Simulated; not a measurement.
Starting structure for a constructed model of the (111) surface of fcc Pt, (√3x√3)R30° surface alloy, Ag on one Pt site of the top plane (bottom of the slab: a bare face, its two planes held).

```
CELL_PARAMETERS angstrom
      4.21082     2.43112     0.00000
     -4.21082     2.43112     0.00000
      0.00000     0.00000    27.50000
ATOMIC_POSITIONS crystal
  Pt 0.00000 0.66667 0.29130
  Pt 0.33333 0.33333 0.29130
  Pt 0.66667 0.00000 0.29130
  Pt 0.00000 0.33333 0.37465
  Pt 0.33333 0.00000 0.37465
  Pt 0.66667 0.66667 0.37465
  Pt 0.00000 0.00000 0.45800
  Pt 0.33333 0.66667 0.45800
  Pt 0.66667 0.33333 0.45800
  Pt 0.00000 0.66667 0.54135
  Pt 0.33333 0.33333 0.54135
  Pt 0.66667 0.00000 0.54135
  Pt 0.00000 0.33333 0.62470
  Pt 0.33333 0.00000 0.62470
  Pt 0.66667 0.66667 0.62470
  Ag 0.00000 0.00000 0.70870
  Pt 0.33333 0.66667 0.70870
  Pt 0.66667 0.33333 0.70870
```

The numbers are results of PBE (plane waves to 420 eV, PAW), not measurements.

Set-up: 18 atoms, 11.5 Å thick at the start; mesh 9x9x1; 0.1 eV smearing; dipole correction on; 6 atoms held, the rest relaxed; start symmetry kept, larger cells not searched; no spin, no spin-orbit, no U. Held atoms (counted from 1): 1, 2, 3, 4, 5, 6.

**Question.** Which atoms move most when this structure relaxes, how far, and what energy is gained?

**Answer.** the energy falls by 0.14 eV. It is one candidate, not shown to be the stable structure of the face. Moves over a fifth of the largest (Å, atoms counted from 1):

```json
[
 {"atom": "Ag16", "Δx": "0.00", "Δy": "0.00", "Δz": "0.28"},
 {"atom": "Pt17", "Δx": "0.00", "Δy": "0.00", "Δz": "-0.08"},
 {"atom": "Pt18", "Δx": "0.00", "Δy": "0.00", "Δz": "-0.08"}
]
```

Path of the relaxation:

| step | E − E_final (eV) | largest force component (eV/Å) |
|---|---|---|
| 1 | 0.139 | 0.920 |
| 2 | 0.012 | 0.158 |
| 3 | 0.001 | 0.054 |
| 4 | 0.000 | 0.017 |
